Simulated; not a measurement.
Start of a relaxation of (Si,Ge) alloy cell Ge5Si3 (diamond start), prepared with a machine-learned potential:

```yaml
crystal:
  lattice:
    - [-0.00011, 5.65235, 5.65252]
    - [5.65232, -0.00008, 5.65249]
    - [5.65224, 5.65224, 0.00000]
  atoms:
    - { symbol: Si, position: [0.00316, 0.00282, 0.99154] }
    - { symbol: Si, position: [0.00316, 0.00282, 0.50248] }
    - { symbol: Ge, position: [0.00142, 0.49991, 0.99933] }
    - { symbol: Si, position: [0.99505, 0.49391, 0.50552] }
    - { symbol: Si, position: [0.49898, 0.00188, 0.99957] }
    - { symbol: Ge, position: [0.49578, 0.99649, 0.50387] }
    - { symbol: Ge, position: [0.50106, 0.50146, 0.99385] }
    - { symbol: Ge, position: [0.50106, 0.50146, 0.50363] }
    - { symbol: Ge, position: [0.12585, 0.11728, 0.12844] }
    - { symbol: Si, position: [0.11664, 0.12781, 0.62778] }
    - { symbol: Ge, position: [0.12065, 0.62995, 0.12988] }
    - { symbol: Ge, position: [0.12065, 0.62995, 0.61952] }
    - { symbol: Ge, position: [0.63010, 0.11984, 0.12232] }
    - { symbol: Ge, position: [0.63010, 0.11984, 0.62774] }
    - { symbol: Ge, position: [0.62267, 0.63094, 0.12320] }
    - { symbol: Si, position: [0.63369, 0.62366, 0.62133] }
```

Computed with PBE (plane waves to 420 eV, PAW). Spin–orbit coupling is left out. Its k-point mesh 4×4×4, Fermi–Dirac width 0.01 eV.

Held fixed: nothing of the cell; free forces relaxed under 0.03 eV/Å.

Task: What does it relax into, and how much energy is released?

Result: The energy falls by 0.044 eV, and the end has space group Cm, which the start had and the run cannot lower.

```yaml
crystal:
  lattice:
    - [0.00011, 5.63768, 5.63754]
    - [5.63766, 0.00013, 5.63752]
    - [5.63779, 5.63779, 0.00000]
  atoms:
    - { symbol: Si, position: [0.00149, 0.00142, 0.99524] }
    - { symbol: Si, position: [0.00149, 0.00142, 0.50185] }
    - { symbol: Ge, position: [0.00012, 0.50011, 0.99989] }
    - { symbol: Si, position: [0.99647, 0.49699, 0.50327] }
    - { symbol: Si, position: [0.50001, 0.00026, 0.99987] }
    - { symbol: Ge, position: [0.49699, 0.99678, 0.50311] }
    - { symbol: Ge, position: [0.50166, 0.50158, 0.99497] }
    - { symbol: Ge, position: [0.50166, 0.50158, 0.50180] }
    - { symbol: Ge, position: [0.12649, 0.12019, 0.12666] }
    - { symbol: Si, position: [0.12010, 0.12625, 0.62682] }
    - { symbol: Ge, position: [0.12168, 0.62830, 0.12808] }
    - { symbol: Ge, position: [0.12168, 0.62830, 0.62194] }
    - { symbol: Ge, position: [0.62842, 0.12160, 0.12176] }
    - { symbol: Ge, position: [0.62842, 0.12160, 0.62822] }
    - { symbol: Ge, position: [0.62341, 0.62999, 0.12330] }
    - { symbol: Si, position: [0.62992, 0.62363, 0.62323] }
```
